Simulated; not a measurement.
Subject: the formation energy of CuI (wurtzite, P6₃mc) from the elements. Reaction: I (Cmce) + Cu (fcc) → CuI (wurtzite). The sign is products less reactants. The value is per atom of the solid.

CuI (wurtzite, P6₃mc), 4 atoms in the cell, strained: lattice held at the given values; this is a cell whose start was taken from, or built on, an entry of a structure database, and that this text hasn't matched to a measured one; spin state with PBE: run without spin, k-point mesh 8×8×4 on the run's own vectors.
```yaml
crystal:
  lattice:
    - [4.24370, 0.00000, 0.00000]
    - [-2.12185, 3.67515, 0.00000]
    - [0.00000, 0.00000, 6.98836]
  atoms:
    - { symbol: Cu, position: [0.66667, 0.33333, 0.87366] }
    - { symbol: Cu, position: [0.33333, 0.66667, 0.37366] }
    - { symbol: I, position: [0.66667, 0.33333, 0.50134] }
    - { symbol: I, position: [0.33333, 0.66667, 0.00134] }
```

I (Cmce), 4 atoms in the cell, k-point mesh 10×10×4 on the run's own vectors. Conventional cell: a = 7.349 Å, b = 4.487 Å, c = 9.651 Å, α = β = γ = 90.00°.

Cu (fcc, Fm-3m), 1 atom in the cell; spin state with PBE: run without spin, k-point mesh 28×28×28 on the run's own vectors. Conventional cell: a = 3.562 Å, b = 3.562 Å, c = 3.562 Å, α = 90.00°, β = 90.00°, γ = 90.00°.

All numbers come from an electronic-structure code, plane waves with PAW, its PAW set soft_1, cutoff 420 eV, 500 eV for r2SCAN. The structures are at rest with PBE+D3(BJ), within the held lattices; other levels are single points on them. HSE06 runs on coarser k-point meshes, mended by the PBE difference between the two meshes. Some cells are metallic or hold partly filled levels, where a hybrid on a coarse mesh is less sure. Neutral cells; Fermi-Dirac smearing of at most 0.10 eV in the solids, energies taken to zero width. The lattices are those relaxed with PBE+D3(BJ) or held as stated, so at other levels the solids can be strained, which adds to the spread. A dispersion term (D3(BJ), or D4 for r2SCAN) was computed beside these levels and is taken off wherever the name lacks it. Space groups of crystals are read within 0.01 Å. Nuclei at rest; no vibrational terms. The runs are scalar-relativistic, without spin-orbit coupling. The d electrons get no Hubbard U.

Problem. What value does r2SCAN+D4 give?

Solution. -0.17 eV/atom, for I (Cmce) + Cu (fcc) → CuI (wurtzite).

Problem. How does the value move with the functional?

Solution. 
| Level | value (eV/atom) | less r2SCAN+D4 |
|---|---|---|
| PBE | -0.16 | 0.01 |
| PBE+D3(BJ) | -0.04 | 0.13 |
| HSE06 | -0.41 | -0.24 |

The levels shown span 0.37 eV/atom, from HSE06 (-0.41) to PBE+D3(BJ) (-0.04).
